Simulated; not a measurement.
# Convergence test for Al2ZnO4 (Fd-3m, 14 atoms in the cell)

```xyz
14
Lattice="0.0000 4.1180 4.1180 4.1180 0.0000 4.1180 4.1180 4.1180 0.0000" Properties=species:S:1:pos:R:3 pbc="T T T"
Al     5.1475     5.1475     5.1475
Al     5.1475     3.0885     3.0885
Al     3.0885     3.0885     5.1475
Al     3.0885     5.1475     3.0885
Zn     2.0590     2.0590     2.0590
Zn     0.0000     0.0000     0.0000
O      5.0298     3.2062     5.0298
O      7.0888     7.0888     7.0888
O      3.2062     5.0298     5.0298
O      5.2652     5.2652     7.0888
O      5.0298     5.0298     3.2062
O      7.0888     5.2652     5.2652
O      3.2062     3.2062     3.2062
O      5.2652     7.0888     5.2652
```

Method of the run: HSE06, PAW files made with PBE (plane waves).

The starting cell comes from a database of computed structures (which also holds hypothetical and non-ambient phases and stackings), without a prior relaxation at this level. Its lattice was rescaled by a random factor within 2.5 % of one. In the base run, with a pressure of about -11 GPa the cell is away from its equilibrium volume at this level. The program's pressure includes its estimate of the finite-basis (Pulay) stress.

Held fixed: basis.ecutwfc = 30.9 Ry; hamiltonian.xc = hse06; hamiltonian.pseudopotentials = {kind: paw} (the program's default PAW files); scf.occupations.method = fixed.

ΔF is the free energy per atom less that of the last row (5 5 5).

The series runs over kpoints.mp_grid.grid = 1 1 1; 2 2 2; 3 3 3; 5 5 5.

### Question
From which setting on does the energy stay within 2 meV/atom of the last one?

### Answer
From kpoints.mp_grid.grid = 3 3 3 on; the one before it is off by 7.6 meV/atom. Only the last setting checks this, so the series should go further.

```tsv
kpoints.mp_grid.grid	ΔF (meV/atom)	pressure (GPa)	largest force (eV/Å)	gap on the mesh (eV)	k-points	iterations
1 1 1	510.9	-6.16	0.794	5.517	1	17
2 2 2	7.6	-11.09	0.272	5.522	3	19
3 3 3	0.24	-11.15	0.264	5.509	4	19
5 5 5	0.00	-11.15	0.265	5.508	10	19
```

The gap is read on the k-point mesh of the run and can differ from the gap over the whole zone at this level.

Keys are those of the program.
